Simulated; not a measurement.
Terminations of the (111) surface of fcc Cu, measured from the surface 'clean 1x1'. Atoms come from or go to: Au: fcc Au, Cl: ½ Cl2(g), Cu: fcc Cu, Fe: bcc Fe, ferromagnetic, In: tetragonal indium, Ir: fcc Ir, Mn: fcc-type Mn, layered antiferromagnet, Pd: fcc Pd, V: bcc V. ΔE is the energy of forming the row's surface from that one (negative: more stable at these reservoirs); the vacuum level's shift is aligned on the shared bottom. No zero-point or thermal terms. These are constructed structures in small cells; real faces may alloy, dewet or reconstruct in larger ones, and not all known structures of the face are among them. Slabs of about 11 Å, Fermi-Dirac smearing of 0.1 eV. Bottom of the slabs: a bare face, its two planes held. Relaxed from the named starts with such symmetry as they have, on meshes of like density; energies extrapolated to zero smearing; spin only where a row says so; no spin-orbit coupling, no U. Brackets mark spin-polarised runs, whose order is one that fits the cell. A dash marks a value that is undefined for that row (no clear gap, or no work function of a gapped slab) or was not read reliably on its mesh.

Computed with PBE (plane waves to 420 eV, PAW).

| surface | atoms added per 1x1 | ΔE per 1x1 (eV) | shift of the vacuum level (eV) | work function (eV) |
|---|---|---|---|---|
| a pseudomorphic layer of Au in the host's stacking | +1 Au | ___ | 0.19 | 5.00 |
| (√3x√3)R30° surface alloy, In on one Cu site of the top plane | -0.333 Cu, +0.333 In | -0.23 | -0.67 | 4.11 |
| a layer of Fe in place of the second plane [spin, 2.6 μB a cell] | -1 Cu, +1 Fe | 0.34 | -0.16 | 4.63 |
| a pseudomorphic layer of V in the host's stacking [spin start, no net moment] | +1 V | ___ | 0.58 | 5.38 |
| a layer of Mn in place of the second plane [spin, 2.9 μB a cell] | -1 Cu, +1 Mn | 0.47 | -0.21 | 4.56 |
| a layer of In in place of the third plane | -1 Cu, +1 In | 2.06 | 0.05 | 4.89 |
| a pseudomorphic layer of Mn in the host's stacking [spin, 3.2 μB a cell] | +1 Mn | 0.75 | -0.41 | 4.38 |
| a pseudomorphic layer of Fe in the other hollow [spin, 2.8 μB a cell] | +1 Fe | 0.59 | 0.12 | 4.93 |
| clean 1x1 | none | 0.00 | 0.00 | 4.80 |
| a pseudomorphic layer of Pd in the other hollow | +1 Pd | ___ | 0.38 | 5.15 |
| (√3x√3)R30° layer of Cl, one a cell, on the site that continues the host's stacking | +0.333 Cl | -0.62 | 0.52 | 5.31 |
| a pseudomorphic layer of Ir in the other hollow | +1 Ir | ___ | 0.90 | 5.69 |

Task: Complete the blanks.

Result: 
- a pseudomorphic layer of Au in the host's stacking, ΔE per 1x1 (eV): 0.20
- a pseudomorphic layer of V in the host's stacking [spin start, no net moment], ΔE per 1x1 (eV): 0.79
- a pseudomorphic layer of Pd in the other hollow, ΔE per 1x1 (eV): -0.06
- a pseudomorphic layer of Ir in the other hollow, ΔE per 1x1 (eV): 0.41
